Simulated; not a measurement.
# BaMg2P2 (P-3m1, No. 164, 5 atoms in the cell; start mp-8278)

Computed with PBEsol (plane waves, PAW).

Run with plane-wave cutoff 520 eV, 12×12×6 k mesh (along the axes of the cell as run), Fermi–Dirac smearing 0.01 eV, scalar-relativistic PAW data made under PBE.

Cell (relaxed with PBEsol):

```cif
data_BaMg2P2
_chemical_formula_sum 'Ba1 Mg2 P2'
_space_group_name_H-M_alt 'P-3m1'
_space_group_IT_number 164
_space_group_name_Hall '-P 3 2"'
_cell_length_a 4.34227
_cell_length_b 4.34227
_cell_length_c 7.50119
_cell_angle_alpha 90.000
_cell_angle_beta 90.000
_cell_angle_gamma 120.000
loop_
_atom_site_label
_atom_site_type_symbol
_atom_site_symmetry_multiplicity
_atom_site_Wyckoff_symbol
_atom_site_fract_x
_atom_site_fract_y
_atom_site_fract_z
_atom_site_occupancy
Ba1 Ba 1 a 0.00000 0.00000 0.00000 1
Mg1 Mg 2 d 0.66667 0.33333 0.37600 1
P1 P 2 d 0.33333 0.66667 0.27353 1
```

```json
{
 "band_gap": "1.10 eV",
 "smallest_direct_gap_on_the_k_points_sampled": "1.71 eV",
 "Γ–Γ gap": "1.97 eV"
}
```

Spin–orbit coupling is not included.

Static lattice: no zero-point or thermal effects.

It cost roughly 40 core-seconds of CPU time.

A start named mp-… is a Materials Project structure, which need not be a measured phase.

The program is an electronic-structure code.
